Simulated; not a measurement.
Start of a relaxation of Ga(P,As,Sb) alloy cell Ga4As2PSb (zinc blende start), prepared with a machine-learned potential:

```
CELL_PARAMETERS angstrom
      0.00088     5.79200     5.79420
      5.79701    -0.00150     5.79657
      5.79957     5.79693    -0.00405
ATOMIC_POSITIONS crystal
  Ga 0.00332 0.98204 0.00960
  Ga 0.01198 0.00924 0.48825
  Ga 0.98762 0.50787 0.01924
  Ga 0.00163 0.50439 0.47843
  Ga 0.50212 0.98020 0.01789
  Ga 0.49841 0.99548 0.49104
  Ga 0.48777 0.50901 0.01158
  Ga 0.51250 0.51496 0.47678
  As 0.12428 0.12709 0.12138
  As 0.12293 0.12475 0.62941
  P  0.12676 0.62578 0.12306
  Sb 0.12316 0.61952 0.62993
  As 0.62581 0.12742 0.12362
  Sb 0.62134 0.12439 0.62851
  P  0.62594 0.62418 0.12213
  As 0.62443 0.62368 0.62915
```

Calculation: PBE (plane waves to 420 eV, PAW). Spin–orbit coupling is left out. Its k-point mesh 4×4×4, Fermi–Dirac width 0.01 eV.

Held fixed: nothing of the cell; free forces relaxed under 0.03 eV/Å.

Question: What does it relax into, and how much energy is released?

Answer: The energy falls by 0.146 eV, and the end has space group P1.

```
CELL_PARAMETERS angstrom
      0.00407     5.80467     5.81347
      5.80592     0.00401     5.81353
      5.81176     5.81056    -0.00183
ATOMIC_POSITIONS crystal
  Ga 0.00086 0.99136 0.00486
  Ga 0.01053 0.01049 0.48969
  Ga 0.99114 0.50145 0.01695
  Ga 0.99823 0.49937 0.48723
  Ga 0.49859 0.98761 0.01597
  Ga 0.49594 0.99525 0.49484
  Ga 0.49420 0.50335 0.00587
  Ga 0.51220 0.51225 0.48226
  As 0.12533 0.12550 0.12438
  As 0.12487 0.12564 0.62582
  P  0.12380 0.62431 0.12589
  Sb 0.12496 0.62504 0.62504
  As 0.62425 0.12403 0.12565
  Sb 0.62476 0.12474 0.62536
  P  0.62526 0.62496 0.12543
  As 0.62508 0.62465 0.62475
```
